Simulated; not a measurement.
## NbSi2, pressure series

Take NbSi₂ (space group P6_422, No. 181; a = 4.810 Å, c = 6.618 Å) as the base.

Cell and atoms are relaxed at each pressure.

The values are results of PBE, spin-orbit coupling left out, earlier PAW set, not measurements.

Notes on the quantities. enthalpy: H = E + PV relative to the base's energy.

```
change                 enthalpy     density  shortest interatomic distance
----------------  -------------  ----------  -----------------------------
base                          –  5.60 g/cm³                        2.575 Å
pressure −2 GPa   -0.19 eV/atom  5.53 g/cm³                        2.583 Å
pressure −1 GPa   -0.09 eV/atom  5.57 g/cm³                        2.579 Å
pressure 3 GPa    +0.27 eV/atom  5.69 g/cm³                        2.562 Å
pressure 7 GPa    +0.63 eV/atom  5.81 g/cm³                        2.547 Å
pressure 15 GPa   +1.33 eV/atom  6.03 g/cm³                        2.520 Å
pressure 30 GPa   +2.57 eV/atom  6.38 g/cm³                        2.479 Å
pressure 50 GPa   +4.14 eV/atom  6.78 g/cm³                        2.434 Å
pressure 75 GPa   +5.98 eV/atom  7.21 g/cm³                        2.390 Å
pressure 100 GPa  +7.72 eV/atom  7.58 g/cm³                        2.353 Å
```

Load acts through the strain it causes; cell and atoms are relaxed under it. No phonon test of stability was made. Competing high-pressure phases were not computed. All final runs are without spin polarisation. An odd electron count without spin: NbSi2.
